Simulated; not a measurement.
# Worked example: self-consistent single point of Ba3Sr (Fm-3m, 4 atoms in the cell) in the unnamed code

Level of theory: PBEsol, PAW files made with PBE (plane waves; the unnamed code).

This input was run:

Unnamed-code input:
```yaml
crystal:
  lattice:
    - [0.000000, 5.069966, 5.069966]
    - [5.069966, 0.000000, 5.069966]
    - [5.069966, 5.069966, 0.000000]
  atoms:
    - { symbol: Ba, position: [0.250000, 0.250000, 0.250000] }
    - { symbol: Ba, position: [0.750000, 0.750000, 0.750000] }
    - { symbol: Ba, position: [0.500000, 0.500000, 0.500000] }
    - { symbol: Sr, position: [0.000000, 0.000000, 0.000000] }
kpoints:
  mp_grid: { grid: [7, 7, 7] }
hamiltonian:
  xc: pbesol
  pseudopotentials: { paw: { folder: ./paw }, kind: paw }
scf:
  occupations: { method: fermi_dirac, width: 0.0073 Ry }
output:
  forces: true
  eigenvalues: true
  stress: true
```

The program printed (abridged):

```
WARN basis.ecutwfc = 420 eV, the default
WARN dft: RAYON_NUM_THREADS=1 ignored (pool sized by the plan → 1); use --threads N
Pseudopotentials: kind: paw
Pseudopotential: Ba, paw, valence charge 10
Pseudopotential: Sr, paw, valence charge 10
Crystal: 4 atoms, lattice volume = 260.642 Å³
Basis set: ecut = 420 eV, 5029 PW (Γ), exchange–correlation on 96×96×96 points (8 copies of the dense FFT grid, shifted against one another)
Bands: 24, of which v1, the nominal top of the filled ones, is band 20 counted from 1 (19 counted from 0)
Symmetry: 48 space group operations
Space group: Fm-3m (ITA 225), of the structure as read, at distance tolerance 6.4e-5 Å
k-points: 20 of 343
PAW frozen core: Ba, regenerated for the run's functional, and the local potential with it
PAW frozen core: Sr, regenerated for the run's functional, and the local potential with it
Initial density: superposition of atomic densities (chi_scale 0.1, normalization cell, long waves kept (reshape's long-wave potential 0.00 eV rms))
Initial wavefunctions: pseudopotential atomic-orbital guess
Eigensolver: davidson
Functional: x = pbesol(κ = 0.804, μ = 0.12345679012345678), c = pbesol(β = 0.046)
SCF iter   1: F=—  HF=-21080.482578 eV  |F-HF|=—  |Δ(HF+E_count)|=         —  Δρ=5.13e-3  dr2=2.15e-1  ethr=3.10e-3  ⟨swp⟩=10.3  Hψ=6060  notcnv=0
all-band conjugate gradients solve this SCF's bands
automatic band count: the SCF goes on with 28 bands, as 24 were too few: the levels above may hold too much charge
preconditioner: auto → Kerker (q_TF=auto, 1.996 Å⁻¹)
SCF iter   2: F=—  HF=-21080.464895 eV  |F-HF|=—  |Δ(HF+E_count)|=   1.77e-2  Δρ=3.35e-3  dr2=1.12e-1  ethr=5.38e-4  ⟨swp⟩=2.1  Hψ=789  notcnv=0
SCF iter   3: F=—  HF=-21080.443572 eV  |F-HF|=—  |Δ(HF+E_count)|=   2.13e-2  Δρ=6.24e-4  dr2=1.74e-3  ethr=2.80e-4  ⟨swp⟩=3.4  Hψ=943  notcnv=0
SCF iter   4: F=—  HF=-21080.443960 eV  |F-HF|=—  |Δ(HF+E_count)|=   3.89e-4  Δρ=1.44e-4  dr2=9.08e-5  ethr=4.36e-6  ⟨swp⟩=2.6  Hψ=1044  notcnv=0
SCF iter   5: F=—  HF=-21080.443875 eV  |F-HF|=—  |Δ(HF+E_count)|=   8.58e-5  Δρ=3.87e-5  dr2=5.68e-6  ethr=2.27e-7  ⟨swp⟩=2.8  Hψ=855  notcnv=0
SCF iter   6: F=—  HF=-21080.443875 eV  |F-HF|=—  |Δ(HF+E_count)|=   1.03e-7  Δρ=1.04e-5  dr2=4.01e-7  ethr=1.42e-8  ⟨swp⟩=2.1  Hψ=1013  notcnv=0
SCF iter   7: F=-21080.443874 eV  HF=-21080.443874 eV  |F-HF|=7.33e-9  |Δ(HF+E_count)|=   3.18e-8  Δρ=2.29e-6  dr2=2.84e-8  ethr=2.50e-10  ⟨swp⟩=10.4  Hψ=2948  notcnv=0
SCF 1 converged in 7 iterations: F = -21080.443874 eV  dr2 = 2.84e-8
SCF converged after 7 iterations
Free energy (F): -21080.443874 eV
Harris-Foulkes:  -21080.443874 eV  (|F-HF|=7.33e-9)
Internal energy: -21080.245585 eV  (E = F + TS)
E sigma→0 (E₀):  -21080.344730 eV
Entropy (-TS):   -0.198289 eV (-49.572 meV/atom)
Fermi energy:    5.103496 eV
--- Per-component energies (eV) ---
  E_band       = -415.217224
  E_kinetic    = 697.538197
  E_local      = -2077.754617  (includes V_loc(G=0)·N_el)
  E_nonlocal   = 518.342938
  E_hartree    = 572.552155
  E_xc         = -753.376305
  E_vxc        = -526.717918  (∫ρ·V_xc dr)
  E_paw        = -17970.916750  (= ΣΔE_a)
  E_vpaw       = -171.733886  (= ΣTr[D̂ρ^β])
  E_aug_tail   = -0.000024  (compensation charges beyond the density's cutoff)
  E_ewald      = -2067.219839
  E_core_change = 0.588661  (= ΣΔE_core)
  E_smearing   = -0.198289  (= −TS)
  E_closure    = -0.000000  (closes the sum)
  Σ components = -21080.443874   (vs F -21080.443874, Δ=0.00e0)
--- Forces (eV/Å), atoms counted from 1 ---
  atom   1  Ba    -0.00000000     0.00000000     0.00000000
   [... zero for the other atoms too ...]
  max |Σ_I F_I| component: 5.78e-18 eV/Å
--- Stress (GPa, compression-positive) ---
       -1.126517       0.000000       0.000000
        0.000000      -1.126517       0.000000
        0.000000      -0.000000      -1.126517
  P = ⅓ Tr σ = -1.1265 GPa (-11.265 kbar)
  The stress holds the Pulay correction. Without it, at fixed plane waves, as pw.x and ABINIT print it: P = -1.1295 GPa
--- Band table (eV; the first three rows and the last of 20) ---
  k-point 0: bands = ["-31.5530", "-23.8665", "-23.8283", "-23.8183", "-13.5338", "-13.5338", "-13.5338", "-9.0796", "-9.0796", "-9.0796", "-9.0097", "-9.0097", "-9.0097", "-8.8682", "-8.8682", "-8.8682", "2.1721", "4.7427", "4.7427", "5.3234", [...]
  k-point 1: bands = ["-31.5530", "-23.8648", "-23.8287", "-23.8197", "-13.5338", "-13.5338", "-13.5338", "-9.0906", "-9.0882", "-9.0882", "-9.0017", "-9.0017", "-8.9876", "-8.8804", "-8.8675", "-8.8675", "2.3020", "4.8029", "4.8029", "5.1081", [...]
  k-point 2: bands = ["-31.5530", "-23.8604", "-23.8298", "-23.8231", "-13.5339", "-13.5339", "-13.5337", "-9.1031", "-9.1031", "-9.0963", "-8.9882", "-8.9882", "-8.9654", "-8.8990", "-8.8657", "-8.8657", "2.6700", "4.5870", "4.9584", "4.9584", [...]
  k-point 19: bands = ["-31.5530", "-23.8500", "-23.8321", "-23.8312", "-13.5341", "-13.5339", "-13.5337", "-9.1513", "-9.1100", "-9.0799", "-9.0154", "-8.9479", "-8.9408", "-8.8880", "-8.8799", "-8.8619", "3.7644", "4.1327", "4.1759", "4.5006", [...]
```

The run converged in 7 iterations.

The starting cell comes from a database of computed structures (which also holds hypothetical and non-ambient phases and stackings), without a prior relaxation at this level. Its lattice was rescaled by a random factor within 2.5 % of one. The unnamed code's pressure includes its estimate of the finite-basis (Pulay) stress.
